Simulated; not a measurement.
Start from SnSe in the GeS type structure (space group Pnma, No. 62; a = 11.4932 Å, b = 4.1690 Å, c = 4.3845 Å; layered, stacked along the Cartesian x axis).

Level of theory: PBE-D3(BJ), PAW, cutoff 420 eV, no SOC.

One change was made to it. Results:

The density increases by 2.43 g/cm³ (6.25 g/cm³ → 8.68 g/cm³); the shortest interatomic distance decreases by 0.166 Å, from 2.766 Å to 2.600 Å.

Problem. Name the change that was made.
A. pressure 1.8 GPa
B. pressure 30 GPa
C. pressure 4.2 GPa
D. pressure 9 GPa

Solution. B, pressure 30 GPa. For comparison, the density in the other runs: pressure 1.8 GPa gives 6.54 g/cm³; pressure 4.2 GPa gives 6.85 g/cm³; pressure 9 GPa gives 7.34 g/cm³.

The mesh was chosen for an insulator and is coarse for the gapless case. Load acts through the strain it causes; cell and atoms are relaxed under it. No phonon test of stability was made. No other phases were tried under pressure. The final runs are not spin-polarised. Along this pressure series the structure jumps between pressure 4.2 GPa and pressure 9 GPa; cells beyond that are another form of it. The D3 term's C6 switches between coordination references near this geometry, which can add small steps to energies.
